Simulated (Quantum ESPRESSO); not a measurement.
Habitual settings against a tight run: CdSe (F-43m, 2 atoms in the cell)

Self-consistent single point.

```yaml
crystal:
  lattice:
    - [0.00000, 3.04939, 3.04939]
    - [3.04939, 0.00000, 3.04939]
    - [3.04939, 3.04939, 0.00000]
  atoms:
    - { symbol: Cd, position: [0.00000, 0.00000, 0.00000] }
    - { symbol: Se, position: [0.75000, 0.75000, 0.75000] }
```

Level of theory: PBEsol, GBRV 1.5 ultrasoft (PBESOL) pseudopotentials (plane waves; Quantum ESPRESSO 7.5).

Base settings: ecutwfc = 40 Ry; ecutrho = 200 Ry; occupations = fixed; potentials = {Cd: cd_pbesol_v1.uspp.F.UPF, Se: se_pbesol_v1.uspp.F.UPF}; K_POINTS = automatic 5 5 5 0 0 0; nbnd = 15; conv_thr = 1e-10 Ry; mixing_beta = 0.4.

Tight run (finer mesh or higher cutoff; not a proven limit): ecutwfc: 40 Ry → 56 Ry; ecutrho: 200 Ry → 280 Ry; conv_thr: 1e-10 Ry → 7.3e-11 Ry; K_POINTS: automatic 5 5 5 0 0 0 → automatic 7 7 7 0 0 0. It gave top of the valence band (on the code's own zero) 5.10 eV; gap on the k-point mesh 0.44 eV; pressure -0.87 GPa.

Quick runs, as changes from the base:
- A: the base itself
- B: ecutwfc: 40 Ry → 24 Ry; ecutrho: 200 Ry → 120 Ry; occupations: fixed → smearing; nbnd: 15 → default; pseudopotentials: {Cd: cd_pbesol_v1.uspp.F.UPF, Se: se_pbesol_v1.uspp.F.UPF} → {Cd: cd_lda_v1.uspp.F.UPF, Se: se_lda_v1.uspp.F.UPF}; K_POINTS: automatic 5 5 5 0 0 0 → automatic 6 6 6 0 0 0; smearing: default → cold; degauss: default → 0.0099958 Ry [LDA (PZ)]
- C: ecutwfc: 40 Ry → 32 Ry; ecutrho: 200 Ry → 160 Ry; K_POINTS: automatic 5 5 5 0 0 0 → automatic 6 6 6 0 0 0
- D: ecutwfc: 40 Ry → 20 Ry; ecutrho: 200 Ry → 100 Ry; occupations: fixed → smearing; nbnd: 15 → default; conv_thr: 1e-10 Ry → 7.3e-06 Ry; pseudopotentials: {Cd: cd_pbesol_v1.uspp.F.UPF, Se: se_pbesol_v1.uspp.F.UPF} → {Cd: cd_lda_v1.uspp.F.UPF, Se: se_lda_v1.uspp.F.UPF}; K_POINTS: automatic 5 5 5 0 0 0 → automatic 2 2 2 0 0 0; smearing: default → fd; and 1 further keys [LDA (PZ)]
- E: ecutwfc: 40 Ry → 24 Ry; ecutrho: 200 Ry → 120 Ry; occupations: fixed → smearing; nbnd: 15 → default; K_POINTS: automatic 5 5 5 0 0 0 → automatic 3 3 3 1 1 1; smearing: default → gauss; degauss: default → 0.0147 Ry
- F: ecutwfc: 40 Ry → 24 Ry; ecutrho: 200 Ry → 120 Ry; occupations: fixed → smearing; nbnd: 15 → default; pseudopotentials: {Cd: cd_pbesol_v1.uspp.F.UPF, Se: se_pbesol_v1.uspp.F.UPF} → {Cd: cd_lda_v1.uspp.F.UPF, Se: se_lda_v1.uspp.F.UPF}; K_POINTS: automatic 5 5 5 0 0 0 → automatic 1 1 1 0 0 0; smearing: default → mp; degauss: default → 0.019992 Ry [LDA (PZ)]

Energies are extrapolated to zero smearing width, which holds to low order in the width alone (under cold and Methfessel-Paxton smearing the free energy itself is taken).

Dashes: energy of B, D, F, another energy zero; gap of B, D, no gap found with smeared occupations at a low cutoff, which doesn't show that LDA makes CdSe a metal; pressure of D, not trusted under this conv_thr with d or f elements; gap of F, left out as unsure on this mesh or at this smearing.

Gaps are read on each run's own mesh, which may miss the band edges.

† marks runs with another functional, U, potentials or spin treatment: their distance from the tight run is not a convergence error alone.

The count of work is k-points × plane waves × bands × iterations; it is no time. 

The starting cell comes from a database of computed structures (which also holds hypothetical and non-ambient phases and stackings), without a prior relaxation at this level. Its lattice was rescaled by a random factor within 2.5 % of one.

```
run  energy less tight (meV/atom)  pressure less tight (GPa)  gap on the mesh less tight (eV)  count of work / tight
---  ----------------------------  -------------------------  -------------------------------  ---------------------
A                            29.6                       0.52                           -0.007                   0.30
B†                              –                      -7.38                                –                   0.18
C                            51.7                       0.39                           -0.003                   0.35
D†                              –                          –                                –                  0.014
E                           140.0                      -5.50                            1.562                  0.073
F†                              –                      37.45                                –                  0.031
```

Among the runs at the tight run's level, the energy misses run from 29.6 to 140.0 meV/atom.
